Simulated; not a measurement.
**Several settings converged on InP (R3m, 2 atoms in the cell)**

```yaml
crystal:
  lattice:
    - [0.00000, 2.92619, 2.92619]
    - [2.92619, 0.00000, 2.92619]
    - [2.92619, 2.92619, 0.00000]
  atoms:
    - { symbol: In, position: [0.00493, 0.00493, 0.00493] }
    - { symbol: P, position: [0.25000, 0.25000, 0.25000] }
```

Base method: LDA (PW92), default PAW files made with PBE (plane waves).

Base settings: basis.ecutwfc = 420 eV; kpoints.mp_grid.grid = 7 7 7; hamiltonian.xc = lda; hamiltonian.pseudopotentials = {kind: paw} (the program's default PAW files); scf.occupations.method = fermi_dirac; scf.occupations.width = 0.02 eV.

The count of work is k-points × plane waves × bands × iterations; it is no time. 

**The cutoff for other potential files**

Level: DFT, LDA (PW92), plane waves, harder PAW files (source: dft) made with PBE.

In this ladder: hamiltonian.pseudopotentials = {kind: paw, source: dft}.

The second cell is the first with its lattice scaled by 0.98.

The mesh stays at the base's, so the ladder's end is converged at best in this setting alone.

The first pressure column holds the program's estimate of the finite-basis (Pulay) stress, which hides part of the cutoff error; the other is without it.

Only quantities that move along the ladder and can be compared are tabulated.

| basis.ecutwfc | free energy less the last step's (meV/atom) | energy of the compressed cell less the first (meV/atom) | pressure (GPa) | pressure without the Pulay estimate (GPa) | largest difference of a force vector from the last step's (eV/Å) | count of work / last |
|---|---|---|---|---|---|---|
| 320 eV | 8097.70 | -90.86 | -1.79 | -248.04 | 0.008 | 0.11 |
| 390 eV | 1638.65 | 5.07 | -1.18 | -64.72 | 0.003 | 0.13 |
| 495 eV | 119.67 | 11.14 | -0.88 | -7.65 | 0.001 | 0.20 |
| 605 eV | 4.78 | 12.61 | -0.85 | -1.23 | 0.000 | 0.28 |
| 710 eV | 0.58 | 12.63 | -0.85 | -0.86 | 0.000 | 0.35 |
| 850 eV | 0.36 | 12.63 | -0.85 | -0.85 | 0.000 | 0.45 |
| 1065 eV | 0.14 | 12.63 | -0.85 | -0.85 | 0.000 | 0.63 |
| 1420 eV | 0.00 | 12.63 | -0.85 | -0.85 | 0.000 | 1.0 |

Coarsest basis.ecutwfc that holds the pressure without the Pulay estimate within 0.2 GPa of the last step, with all finer ones: 710 eV, at 0.35 of the last step's count of work; the step before is off by 0.38 GPa.

Coarsest basis.ecutwfc that holds the pressure within 0.1 GPa of the last step, with all finer ones: 495 eV, at 0.20 of the last step's count of work; the step before is off by 0.33 GPa.

Coarsest basis.ecutwfc that holds the free energy within 1 meV/atom of the last step, with all finer ones: 710 eV, at 0.35 of the last step's count of work; the step before is off by 4.8 meV/atom.

The energy difference between the two cells stays within 1 meV/atom of the last step's from 605 eV on, the total only from 710 eV on: much of the error is common to both cells and cancels.

At the lowest cutoff the pressure without the Pulay estimate lies 247 GPa under the last step's, the usual sign of Pulay stress in an incomplete plane-wave basis.

**The relaxed cell against the cutoff**

On InP (F-43m, 2 atoms in the cell): atoms on their sites.

In this ladder: relax = cell and atoms.

The mesh stays at the base's, so the ladder's end is converged at best in this setting alone.

Only quantities that move along the ladder and can be compared are tabulated.

| basis.ecutwfc | relaxed volume (Å³/atom) | relaxation steps |
|---|---|---|
| 210 eV | 24.222 | 22 |
| 250 eV | 24.724 | 12 |
| 295 eV | 24.728 | 9 |
| 355 eV | 24.749 | 4 |
| 420 eV | 24.727 | 4 |
| 505 eV | 24.723 | 4 |
| 630 eV | 24.723 | 4 |
| 840 eV | 24.723 | 4 |

Coarsest basis.ecutwfc that holds the relaxed volume within 0.049 Å³/atom of the last step, with all finer ones: 250 eV; the step before is off by 0.50 Å³/atom.

At the lowest cutoff the cell relaxes to a volume 2.0 % smaller than at the highest. The program relaxes on a stress corrected for the finite basis.

On the base run: the starting cell has typed, rounded lattice constants, without a prior relaxation at this level. Its lattice was rescaled by up to half a per cent. One atom was moved a little off its site on purpose.

Keys are those of the program.
